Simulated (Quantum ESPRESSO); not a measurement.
Quantum ESPRESSO run on LuAl8Fe4 (I4/mmm, 13 atoms in the cell): self-consistent single point

Method: PBEsol, PSlibrary ultrasoft (PBE) pseudopotentials (plane waves; Quantum ESPRESSO 7.5).

Input:

```fortran
&CONTROL
 calculation = 'scf',
 outdir = './tmp',
 pseudo_dir = './',
 verbosity = 'high',
 tprnfor = .true.,
 tstress = .true.,
/
&SYSTEM
 ibrav = 7,
 celldm(1) = 16.48899427,
 celldm(3) = 0.5780805904,
 nat = 13,
 ntyp = 3,
 ecutwfc = 55,
 ecutrho = 440,
 occupations = 'smearing',
 smearing = 'fd',
 degauss = 0.0073499,
 nspin = 2,
 starting_magnetization(3) = 0.500,
 input_dft = 'pbesol',
/
&ELECTRONS
 conv_thr = 1.0d-10,
 mixing_beta = 0.3,
/
ATOMIC_SPECIES
Lu   174.9668  Lu.pbe-spdn-rrkjus_psl.1.0.0.UPF
Al    26.9815  Al.pbe-n-rrkjus_psl.1.0.0.UPF
Fe    55.8450  Fe.pbe-n-rrkjus_psl.1.0.0.UPF
ATOMIC_POSITIONS {crystal}
Lu    0.00000000    0.00000000    0.00000000
Al   -0.78070000    0.28070000    0.50000000
Al   -0.78070000    0.50000000    0.28070000
Al   -0.21930000    0.71930000    0.50000000
Al   -0.21930000    0.50000000    0.71930000
Al   -0.34049000    0.34049000    0.00000000
Al   -0.34049000    0.00000000    0.34049000
Al   -0.65951000    0.65951000    0.00000000
Al   -0.65951000    0.00000000    0.65951000
Fe   -0.50000000    0.50000000    0.50000000
Fe    0.00000000    0.00000000    0.50000000
Fe   -0.50000000    0.00000000    0.00000000
Fe    0.00000000    0.50000000    0.00000000
K_POINTS {automatic}
7 7 7  0 0 0
```

The program printed (abridged):

```
     file Lu.pbe-spdn-rrkjus_psl.1.0.0.UPF: wavefunction(s)  5P renormalized
     file Fe.pbe-n-rrkjus_psl.1.0.0.UPF: wavefunction(s)  3D renormalized
     G-vector sticks info
     --------------------
     sticks:   dense  smooth     PW     G-vecs:    dense   smooth      PW
     Sum        5501    2739    801               201971    71335   11253

     bravais-lattice index     =            7
     lattice parameter (alat)  =      16.4890  a.u.
     unit-cell volume          =    1295.8087 (a.u.)^3
     number of atoms/cell      =           13
     number of atomic types    =            3
     number of electrons       =        67.00
     number of Kohn-Sham states=           41
     kinetic-energy cutoff     =      55.0000  Ry
     charge density cutoff     =     440.0000  Ry
     scf convergence threshold =      1.0E-10
     mixing beta               =       0.3000
     number of iterations used =            8  plain     mixing
     Exchange-correlation= PBESOL
                           (   1   4  10   8   0   0   0)

     crystal axes: (cart. coord. in units of alat)
               a(1) = (   0.500000  -0.500000   0.289040 )
               a(2) = (   0.500000   0.500000   0.289040 )
               a(3) = (  -0.500000  -0.500000   0.289040 )

     reciprocal axes: (cart. coord. in units 2 pi/alat)
               b(1) = (  1.000000 -1.000000  0.000000 )
               b(2) = (  0.000000  1.000000  1.729863 )
               b(3) = ( -1.000000  0.000000  1.729863 )

     ./Lu.pbe-spdn-rrkjus_psl.1.0.0.UPF
     Pseudo is Ultrasoft + core correction, Zval = 11.0
     Using radial grid of 1271 points,  6 beta functions with:
     Q(r) pseudized with 0 coefficients

     ./Al.pbe-n-rrkjus_psl.1.0.0.UPF
     Pseudo is Ultrasoft + core correction, Zval =  3.0
     Using radial grid of 1135 points,  6 beta functions with:
     Q(r) pseudized with 0 coefficients

     ./Fe.pbe-n-rrkjus_psl.1.0.0.UPF
   [... lines left out ...]
         6        Al     tau(   6) = ( -0.3404900  0.3404900  0.0000000  )
         7        Al     tau(   7) = ( -0.3404900  0.0000000  0.3404900  )
         8        Al     tau(   8) = ( -0.6595100  0.6595100  0.0000000  )
         9        Al     tau(   9) = ( -0.6595100  0.0000000  0.6595100  )
        10        Fe     tau(  10) = ( -0.5000000  0.5000000  0.5000000  )
        11        Fe     tau(  11) = (  0.0000000  0.0000000  0.5000000  )
        12        Fe     tau(  12) = ( -0.5000000  0.0000000  0.0000000  )
        13        Fe     tau(  13) = (  0.0000000  0.5000000  0.0000000  )

     number of k points=    40  Fermi-Dirac smearing, width (Ry)=  0.0073
                       cart. coord. in units 2pi/alat
        k(    1) = (   0.0000000   0.0000000   0.0000000), wk =   0.0029155
        k(    2) = (  -0.1428571   0.0000000   0.2471232), wk =   0.0233236
        k(    3) = (  -0.2857143   0.0000000   0.4942465), wk =   0.0233236
   [... 37 lines left out ...]

     Dense  grid:   201971 G-vectors     FFT dimensions: (  90,  90,  90)

     Smooth grid:    71335 G-vectors     FFT dimensions: (  60,  60,  60)

     Initial potential from superposition of free atoms

     starting charge      66.9644, renormalised to      67.0000
     Self-consistent Calculation

     iteration #  1     ecut=    55.00 Ry     beta= 0.30
     Davidson diagonalization with overlap

---- Real-time Memory Report at c_bands before calling an iterative solver
           762 MiB given to the printing process from OS
           657 MiB allocation reported by mallinfo(arena+hblkhd)
------------------
     ethr =  1.00E-02,  avg # of iterations =  2.1

     Threshold (ethr) on eigenvalues was too large:
     Diagonalizing with lowered threshold

     Davidson diagonalization with overlap

---- Real-time Memory Report at c_bands before calling an iterative solver
          1259 MiB given to the printing process from OS
           693 MiB allocation reported by mallinfo(arena+hblkhd)
------------------
     ethr =  6.42E-04,  avg # of iterations =  4.0

     total energy              =    -408.78347479 Ry
     estimated scf accuracy    <       0.53234640 Ry

     total magnetization       =     8.29 Bohr mag/cell
     absolute magnetization    =     9.62 Bohr mag/cell

   [... lines left out ...]

---- Real-time Memory Report at c_bands before calling an iterative solver
          1338 MiB given to the printing process from OS
           734 MiB allocation reported by mallinfo(arena+hblkhd)
------------------
     ethr =  3.77E-13,  avg # of iterations =  2.1

     Magnetic moment per site  (integrated on atomic sphere of radius R)
     atom   1 (R=0.140)  charge=  8.8825  magn= -0.0575
     atom   2 (R=0.120)  charge=  1.2938  magn= -0.0318
     atom   3 (R=0.120)  charge=  1.2938  magn= -0.0318
     atom   4 (R=0.120)  charge=  1.2938  magn= -0.0318
     atom   5 (R=0.120)  charge=  1.2938  magn= -0.0318
     atom   6 (R=0.120)  charge=  1.2198  magn= -0.0234
     atom   7 (R=0.120)  charge=  1.2198  magn= -0.0234
     atom   8 (R=0.120)  charge=  1.2198  magn= -0.0234
     atom   9 (R=0.120)  charge=  1.2198  magn= -0.0234
     atom  10 (R=0.119)  charge=  6.6088  magn=  1.4601
     atom  11 (R=0.119)  charge=  6.6088  magn=  1.4601
     atom  12 (R=0.119)  charge=  6.6088  magn=  1.4601
     atom  13 (R=0.119)  charge=  6.6088  magn=  1.4601
     End of self-consistent calculation

 ------ SPIN UP ------------

          k = 0.0000 0.0000 0.0000 (  8867 PWs)   bands (ev):

   -45.7430 -16.5414 -16.5043 -16.5043  -0.4536   3.2395   3.2395   3.3406
     3.8104   4.9141   5.1455   5.9568   6.2035   6.2035   6.5460   6.5923
     6.6148   6.6945   6.6945   6.7318   7.4681   7.6945   7.8628   8.0168
     8.0168   8.1902   8.1902   8.2861   8.4039   8.4039   8.6067   8.7549
     9.0000   9.0015   9.0015   9.0734   9.0734  10.4092  10.9629  10.9629
    12.1142

     occupation numbers
     1.0000   1.0000   1.0000   1.0000   1.0000   1.0000   1.0000   1.0000
     1.0000   1.0000   1.0000   1.0000   1.0000   1.0000   1.0000   1.0000
     1.0000   1.0000   1.0000   1.0000   1.0000   1.0000   1.0000   1.0000
     1.0000   1.0000   1.0000   1.0000   1.0000   1.0000   1.0000   1.0000
     0.9997   0.9997   0.9997   0.9994   0.9994   0.0025   0.0000   0.0000
     0.0000

          k =-0.1429 0.0000 0.2471 (  8925 PWs)   bands (ev):

   -45.7430 -16.5427 -16.5043 -16.5043  -0.2898   2.9276   3.0548   3.8516
     4.2423   4.4245   5.0274   5.4119   5.4819   5.8983   6.5421   6.5873
     6.7599   6.9718   7.1093   7.1749   7.5388   7.7251   7.8712   7.8799
     7.9871   8.0227   8.2719   8.3454   8.4126   8.4804   8.7435   8.9333
     8.9496   8.9542   9.1011   9.2161   9.4759  10.4568  11.0673  11.1718
    12.3664

     occupation numbers
     1.0000   1.0000   1.0000   1.0000   1.0000   1.0000   1.0000   1.0000
     1.0000   1.0000   1.0000   1.0000   1.0000   1.0000   1.0000   1.0000
     1.0000   1.0000   1.0000   1.0000   1.0000   1.0000   1.0000   1.0000
     1.0000   1.0000   1.0000   1.0000   1.0000   1.0000   1.0000   0.9998
     0.9998   0.9998   0.9992   0.9974   0.9660   0.0016   0.0000   0.0000
     0.0000

   [... 38 blocks of this kind left out ...]

 ------ SPIN DOWN ----------

          k = 0.0000 0.0000 0.0000 (  8867 PWs)   bands (ev):

   -45.7647 -16.5719 -16.5398 -16.5398  -0.4506   3.1931   3.1931   3.4106
     3.9360   5.1611   5.5036   6.4347   6.4402   6.4402   6.5942   6.6674
   [... lines left out ...]
     the Fermi energy is     9.8107 ev
!    total energy              =    -408.91264357 Ry
     total magnetization       =     5.36 Bohr mag/cell
     absolute magnetization    =     6.73 Bohr mag/cell
   [... lines left out ...]

     atom    1 type  1   force =     0.00000000    0.00000000    0.00000000
     atom    2 type  2   force =     0.00000000   -0.00141908   -0.00000000
     atom    3 type  2   force =     0.00141908    0.00000000    0.00000000
     atom    4 type  2   force =     0.00000000    0.00141908    0.00000000
     atom    5 type  2   force =    -0.00141908    0.00000000   -0.00000000
     atom    6 type  2   force =    -0.00000000   -0.00820971    0.00000000
     atom    7 type  2   force =     0.00820971    0.00000000    0.00000000
     atom    8 type  2   force =     0.00000000    0.00820971   -0.00000000
     atom    9 type  2   force =    -0.00820971   -0.00000000   -0.00000000
     atom   10 type  3   force =    -0.00000000    0.00000000    0.00000000
     atom   11 type  3   force =    -0.00000000    0.00000000    0.00000000
     atom   12 type  3   force =    -0.00000000    0.00000000   -0.00000000
     atom   13 type  3   force =     0.00000000    0.00000000   -0.00000000

     Total force =     0.016663     Total SCF correction =     0.000001

          total   stress  (Ry/bohr**3)                   (kbar)     P=      -62.50
  -0.00042322   0.00000000   0.00000000          -62.26        0.00        0.00
   0.00000000  -0.00042322   0.00000000            0.00      -62.26        0.00
   0.00000000  -0.00000000  -0.00042816            0.00       -0.00      -62.98

   JOB DONE.
```

The run converged in 22 iterations.

The starting cell comes from a database of published, mostly measured structures (it also holds non-ambient and calculated ones), without a prior relaxation at this level. The magnetic order is the one reached from the typed start; others were not searched systematically. With a pressure of about -6 GPa the cell is away from its equilibrium volume at this level.

Cost on one core of a shared machine: roughly 40 min.
